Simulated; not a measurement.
A periodic model of molten silicon (Si$_{48}$): The frame is taken from the liquid, at a set temperature of 1900 K (mean kinetic temperature of the stretch 1957 K), run with the CHGNet potential and a short-range wall. The volume is set by the preparation, not predicted. It is a model cell: composition and starting density were chosen by hand, and all elements were melted together. Levels lie close to the Fermi energy in this frame, and no moments were tried. The stretch lasted under a few ps.

```yaml
crystal:
  lattice:
    - [10.13386, 0.00000, 0.00000]
    - [0.00000, 10.13386, 0.00000]
    - [0.00000, 0.00000, 10.13386]
  atoms:
    - { symbol: Si, position: [0.88102, 0.71887, 0.46439] }
    - { symbol: Si, position: [0.50174, 0.06567, 0.07776] }
    - { symbol: Si, position: [0.80367, 0.21024, 0.59153] }
    - { symbol: Si, position: [0.63081, 0.87625, 0.18276] }
    - { symbol: Si, position: [0.23258, 0.79891, 0.02124] }
    - { symbol: Si, position: [0.83985, 0.82839, 0.26992] }
    - { symbol: Si, position: [0.01090, 0.92065, 0.15576] }
    - { symbol: Si, position: [0.46132, 0.98644, 0.86149] }
    - { symbol: Si, position: [0.65595, 0.36457, 0.35905] }
    - { symbol: Si, position: [0.82783, 0.95457, 0.99371] }
    - { symbol: Si, position: [0.76011, 0.08718, 0.32176] }
    - { symbol: Si, position: [0.48761, 0.48324, 0.45871] }
    - { symbol: Si, position: [0.09737, 0.81867, 0.56569] }
    - { symbol: Si, position: [0.21566, 0.86207, 0.33599] }
    - { symbol: Si, position: [0.53440, 0.76458, 0.45193] }
    - { symbol: Si, position: [0.60675, 0.27971, 0.97093] }
    - { symbol: Si, position: [0.30301, 0.25697, 0.06118] }
    - { symbol: Si, position: [0.25581, 0.25193, 0.39803] }
    - { symbol: Si, position: [0.65671, 0.65223, 0.27880] }
    - { symbol: Si, position: [0.96164, 0.39134, 0.86077] }
    - { symbol: Si, position: [0.48529, 0.74792, 0.79692] }
    - { symbol: Si, position: [0.25019, 0.53046, 0.56436] }
    - { symbol: Si, position: [0.02892, 0.56448, 0.70208] }
    - { symbol: Si, position: [0.62726, 0.64975, 0.64160] }
    - { symbol: Si, position: [0.77915, 0.16089, 0.09749] }
    - { symbol: Si, position: [0.81091, 0.49328, 0.54562] }
    - { symbol: Si, position: [0.31137, 0.30027, 0.79420] }
    - { symbol: Si, position: [0.26011, 0.66555, 0.75966] }
    - { symbol: Si, position: [0.40576, 0.42586, 0.23438] }
    - { symbol: Si, position: [0.40836, 0.95825, 0.32215] }
    - { symbol: Si, position: [0.43567, 0.47723, 0.70320] }
    - { symbol: Si, position: [0.35013, 0.70802, 0.22073] }
    - { symbol: Si, position: [0.49193, 0.20162, 0.36619] }
    - { symbol: Si, position: [0.58837, 0.06424, 0.67327] }
    - { symbol: Si, position: [0.44018, 0.59286, 0.04593] }
    - { symbol: Si, position: [0.15969, 0.02158, 0.02652] }
    - { symbol: Si, position: [0.62329, 0.70008, 0.96564] }
    - { symbol: Si, position: [0.19592, 0.46509, 0.93208] }
    - { symbol: Si, position: [0.73773, 0.47708, 0.82998] }
    - { symbol: Si, position: [0.54160, 0.26013, 0.59483] }
    - { symbol: Si, position: [0.02512, 0.20291, 0.14043] }
    - { symbol: Si, position: [0.96165, 0.01301, 0.58768] }
    - { symbol: Si, position: [0.01778, 0.19650, 0.73572] }
    - { symbol: Si, position: [0.98011, 0.30705, 0.40355] }
    - { symbol: Si, position: [0.84536, 0.76579, 0.84519] }
    - { symbol: Si, position: [0.01103, 0.06282, 0.35090] }
    - { symbol: Si, position: [0.18962, 0.31784, 0.60842] }
    - { symbol: Si, position: [0.23762, 0.09635, 0.81616] }
```

Calculation: PBE, scalar-relativistic without spin-orbit coupling (plane waves to 420 eV, PAW). Sampling: one k-point at (1/4, 1/4, 1/4); Fermi-Dirac width 0.1 eV; no spin polarisation. One k-point is coarse where levels lie close to the Fermi energy, as here: forces can move by some tenths of an eV/Å on a denser mesh.

**Question.** What static pressure (without the ions' kinetic part) does the frame have on this sampling and cutoff?

**Answer.** -3.63 GPa

**Question.** Which atoms bear the largest forces, and how large is the r.m.s. force component?

**Answer.** Si30 (2.61 eV/Å along [0.94, 0.34, -0.02]), Si14 (2.52 eV/Å along [-0.96, -0.18, 0.19]), Si27 (2.43 eV/Å along [0.50, 0.67, 0.55]), Si37 (2.18 eV/Å along [0.94, -0.04, 0.35]), Si36 (2.10 eV/Å along [0.66, 0.64, -0.39]), Si48 (1.99 eV/Å along [-0.14, -0.95, 0.29]), Si9 (1.93 eV/Å along [0.95, 0.23, -0.22]), Si12 (1.86 eV/Å along [-0.55, 0.77, 0.33]). The r.m.s. component is 0.71 eV/Å.
